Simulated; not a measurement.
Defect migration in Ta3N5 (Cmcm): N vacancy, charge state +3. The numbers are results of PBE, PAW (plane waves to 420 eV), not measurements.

96-site cell at the relaxed PBE lattice, the Γ point alone, smearing 0.01 eV, spin-restricted, no finite-size correction. Static, classical nuclei. Spin-orbit coupling is left out. The charge state is imposed; whether it is stable for some Fermi level was not computed. Forms of the defect that were not tried may lie lower.

Barriers: single points on a 2×2×2 k-point mesh shifted by half a step at the bands' geometries (they differ from the bands' own by up to 0.18 eV, and are uncertain by about as much).

The step: one N atom jumps into the vacancy from a nearby N site. Atoms about the jump, Cartesian Å from the middle of the jump, before and after:

| atom | x0 | y0 | z0 | x1 | y1 | z1 |
|---|---|---|---|---|---|---|
| N1 | 0.00 | 0.37 | 0.87 | 0.00 | -0.37 | -0.87 |
| Ta2 | 0.00 | 1.75 | -0.49 | 0.00 | 1.56 | -0.87 |
| Ta3 | 0.00 | -1.56 | 0.87 | 0.00 | -1.75 | 0.49 |
| N4 | 1.98 | 1.98 | -0.79 | 1.98 | 1.96 | -0.82 |
| N5 | -1.97 | 1.98 | -0.79 | -1.98 | 1.96 | -0.82 |
| N6 | 1.98 | -1.96 | 0.82 | 1.97 | -1.98 | 0.79 |
| N7 | -1.98 | -1.96 | 0.82 | -1.98 | -1.98 | 0.79 |
| N8 | 0.00 | 3.20 | 0.78 | 0.00 | 2.88 | 0.76 |
| N9 | 0.00 | -2.88 | -0.76 | 0.00 | -3.20 | -0.78 |
| Ta10 | 0.00 | 2.01 | 2.71 | 0.00 | 2.18 | 2.81 |
| Ta11 | 0.00 | -2.18 | -2.81 | 0.00 | -2.01 | -2.71 |
| N12 | 0.00 | -2.47 | 2.65 | 0.00 | -2.46 | 2.60 |
| N13 | 0.00 | 2.46 | -2.60 | 0.00 | 2.47 | -2.65 |
| N14 | 0.00 | 0.45 | 3.95 | 0.00 | 0.50 | 3.82 |
| N15 | 0.00 | -0.50 | -3.82 | 0.00 | -0.45 | -3.95 |

### Question
Predict the transition state.

### Answer

```tsv
atom	x	y	z
N1	-0.01	0.00	0.01
Ta2	-0.01	1.73	-0.67
Ta3	-0.01	-1.73	0.69
N4	1.99	2.02	-0.81
N5	-2.01	2.01	-0.81
N6	1.99	-2.02	0.82
N7	-2.01	-2.02	0.82
N8	-0.01	3.07	0.82
N9	-0.01	-3.07	-0.81
Ta10	-0.01	2.15	2.82
Ta11	-0.01	-2.15	-2.81
N12	-0.01	-2.49	2.65
N13	-0.01	2.48	-2.64
N14	-0.01	0.49	3.88
N15	-0.01	-0.49	-3.88
```
It lies 0.28 eV above the start and 0.28 eV above the end. The program found a first-order saddle point.
